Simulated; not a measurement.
A structure of fcc Ni, ferromagnetic (1 1 1) on silicon (1 1 1) (film strained to the substrate, started from cuts of the bulks and a machine-learned relaxation; slabs Si30 and Ni35, which can lie off the formulas; started ferromagnetic) off equilibrium:

```yaml
crystal:
  lattice:
    - [6.69935, 0.00000, 0.01731]
    - [-3.34968, 5.80181, -0.02541]
    - [-0.48311, 2.17440, 26.07174]
  atoms:
    - { symbol: Si, position: [0.86766, 0.13056, 0.03081] }
    - { symbol: Si, position: [0.72009, 0.69331, 0.03072] }
    - { symbol: Si, position: [0.42034, 0.01861, 0.03002] }
    - { symbol: Si, position: [0.98125, 0.20852, 0.11522] }
    - { symbol: Si, position: [0.65288, 0.54671, 0.11596] }
    - { symbol: Si, position: [0.32037, 0.87952, 0.11534] }
    - { symbol: Si, position: [0.98261, 0.53355, 0.14505] }
    - { symbol: Si, position: [0.64757, 0.86529, 0.14756] }
    - { symbol: Si, position: [0.31383, 0.20079, 0.14497] }
    - { symbol: Si, position: [0.97085, 0.49937, 0.23630] }
    - { symbol: Si, position: [0.63676, 0.83246, 0.23771] }
    - { symbol: Si, position: [0.30352, 0.16618, 0.23627] }
    - { symbol: Si, position: [0.96709, 0.82136, 0.26685] }
    - { symbol: Si, position: [0.63324, 0.15622, 0.26687] }
    - { symbol: Si, position: [0.29975, 0.48761, 0.26696] }
    - { symbol: Si, position: [0.95502, 0.78965, 0.35762] }
    - { symbol: Si, position: [0.62148, 0.12470, 0.35763] }
    - { symbol: Si, position: [0.28832, 0.45626, 0.35766] }
    - { symbol: Si, position: [0.95049, 0.11250, 0.38735] }
    - { symbol: Si, position: [0.61786, 0.44690, 0.38886] }
    - { symbol: Si, position: [0.28521, 0.77942, 0.38739] }
    - { symbol: Si, position: [0.93792, 0.08158, 0.47785] }
    - { symbol: Si, position: [0.60629, 0.42027, 0.48071] }
    - { symbol: Si, position: [0.27364, 0.74833, 0.47790] }
    - { symbol: Si, position: [0.93659, 0.40357, 0.50852] }
    - { symbol: Si, position: [0.60215, 0.74437, 0.51175] }
    - { symbol: Si, position: [0.26774, 0.07114, 0.50713] }
    - { symbol: Si, position: [0.91467, 0.28010, 0.59477] }
    - { symbol: Si, position: [0.56425, 0.84363, 0.59423] }
    - { symbol: Si, position: [0.25824, 0.96846, 0.59402] }
    - { symbol: Ni, position: [0.16745, 0.32137, 0.65777], spin: 0.7 }
    - { symbol: Ni, position: [0.87555, 0.47369, 0.65823], spin: 0.7 }
    - { symbol: Ni, position: [0.58769, 0.60590, 0.65877], spin: 0.7 }
    - { symbol: Ni, position: [0.29458, 0.74087, 0.65982], spin: 0.7 }
    - { symbol: Ni, position: [0.00546, 0.89488, 0.65783], spin: 0.7 }
    - { symbol: Ni, position: [0.73146, 0.03844, 0.66352], spin: 0.7 }
    - { symbol: Ni, position: [0.45559, 0.18868, 0.65825], spin: 0.7 }
    - { symbol: Ni, position: [0.24513, 0.91550, 0.73477], spin: 0.7 }
    - { symbol: Ni, position: [0.96137, 0.05575, 0.73679], spin: 0.7 }
    - { symbol: Ni, position: [0.67384, 0.20338, 0.73704], spin: 0.7 }
    - { symbol: Ni, position: [0.38845, 0.34230, 0.73626], spin: 0.7 }
    - { symbol: Ni, position: [0.09938, 0.47975, 0.73573], spin: 0.7 }
    - { symbol: Ni, position: [0.81608, 0.62974, 0.73587], spin: 0.7 }
    - { symbol: Ni, position: [0.52616, 0.76723, 0.73711], spin: 0.7 }
    - { symbol: Ni, position: [0.32930, 0.50265, 0.81275], spin: 0.7 }
    - { symbol: Ni, position: [0.04663, 0.64832, 0.81096], spin: 0.7 }
    - { symbol: Ni, position: [0.75669, 0.78775, 0.81251], spin: 0.7 }
    - { symbol: Ni, position: [0.47290, 0.93508, 0.81237], spin: 0.7 }
    - { symbol: Ni, position: [0.18802, 0.07522, 0.81237], spin: 0.7 }
    - { symbol: Ni, position: [0.90237, 0.21707, 0.81258], spin: 0.7 }
    - { symbol: Ni, position: [0.61621, 0.36396, 0.81295], spin: 0.7 }
    - { symbol: Ni, position: [0.41323, 0.09618, 0.88899], spin: 0.7 }
    - { symbol: Ni, position: [0.13316, 0.23841, 0.88911], spin: 0.7 }
    - { symbol: Ni, position: [0.84944, 0.38445, 0.88723], spin: 0.7 }
    - { symbol: Ni, position: [0.55662, 0.52184, 0.89032], spin: 0.7 }
    - { symbol: Ni, position: [0.27400, 0.66788, 0.88785], spin: 0.7 }
    - { symbol: Ni, position: [0.98634, 0.80584, 0.88767], spin: 0.7 }
    - { symbol: Ni, position: [0.70201, 0.94947, 0.88831], spin: 0.7 }
    - { symbol: Ni, position: [0.49474, 0.69038, 0.96652], spin: 0.7 }
    - { symbol: Ni, position: [0.21011, 0.82069, 0.96509], spin: 0.7 }
    - { symbol: Ni, position: [0.94200, 0.97056, 0.96458], spin: 0.7 }
    - { symbol: Ni, position: [0.65294, 0.12017, 0.96173], spin: 0.7 }
    - { symbol: Ni, position: [0.36213, 0.26197, 0.97054], spin: 0.7 }
    - { symbol: Ni, position: [0.07861, 0.40317, 0.96548], spin: 0.7 }
    - { symbol: Ni, position: [0.78968, 0.53597, 0.96556], spin: 0.7 }
```

The numbers are results of PBE (plane waves to 420 eV, PAW), not measurements. No spin–orbit coupling. Its k-point mesh 5×5×1, Fermi–Dirac width 0.05 eV.

Problem. What forces act on the atoms (eV/Å, in the order given), and what is the pressure?

Solution. 
```csv
atom,Fx,Fy,Fz
Si1,0.162,0.165,-0.387
Si2,0.049,-0.099,-0.669
Si3,-0.085,-0.189,-0.620
Si4,-0.155,-0.111,0.207
Si5,-0.006,0.113,0.292
Si6,0.182,0.108,0.310
Si7,-0.093,-0.003,-0.123
Si8,-0.059,0.133,0.301
Si9,0.014,-0.057,-0.060
Si10,0.045,0.051,-0.009
Si11,-0.052,-0.041,0.036
Si12,-0.064,0.083,-0.023
Si13,-0.027,-0.012,-0.018
Si14,-0.013,0.004,-0.040
Si15,0.026,0.015,0.051
Si16,0.015,0.020,-0.015
Si17,-0.025,0.050,0.092
Si18,-0.030,-0.011,-0.014
Si19,0.080,-0.032,-0.015
Si20,-0.014,0.054,0.030
Si21,-0.054,-0.107,-0.022
Si22,-0.133,-0.060,-0.172
Si23,0.052,-0.063,0.180
Si24,0.092,0.078,-0.107
Si25,0.071,-0.080,-0.258
Si26,-0.094,0.146,-0.222
Si27,0.015,-0.167,-0.183
Si28,-0.207,0.228,0.693
Si29,0.162,-0.254,0.211
Si30,0.021,0.150,0.645
Ni31,-0.128,-0.029,-0.298
Ni32,-0.004,-0.154,-0.143
Ni33,0.048,-0.121,0.003
Ni34,0.028,0.175,-0.653
Ni35,0.264,-0.057,-0.206
Ni36,0.023,0.075,-0.475
Ni37,-0.182,0.072,-0.054
Ni38,-0.002,0.024,0.115
Ni39,0.040,0.008,0.113
Ni40,0.004,-0.016,0.007
Ni41,-0.029,-0.009,-0.028
Ni42,-0.019,0.028,0.018
Ni43,-0.020,-0.003,-0.026
Ni44,0.072,0.005,0.031
Ni45,-0.012,-0.004,0.009
Ni46,-0.027,-0.034,-0.012
Ni47,-0.031,0.077,-0.010
Ni48,0.058,0.020,-0.063
Ni49,-0.048,-0.009,0.018
Ni50,0.008,-0.030,-0.023
Ni51,0.055,-0.038,0.045
Ni52,0.027,-0.025,-0.050
Ni53,-0.039,-0.026,0.068
Ni54,0.033,-0.024,0.002
Ni55,0.024,0.033,-0.024
Ni56,-0.014,0.021,0.037
Ni57,-0.004,0.044,0.034
Ni58,-0.019,0.008,-0.185
Ni59,0.094,-0.239,0.095
Ni60,0.026,-0.009,0.118
Ni61,-0.099,-0.150,0.551
Ni62,-0.089,0.150,0.469
Ni63,0.098,-0.126,0.217
Ni64,0.056,0.029,0.072
Ni65,-0.065,0.225,0.140
```

Pressure: -1.47 GPa.
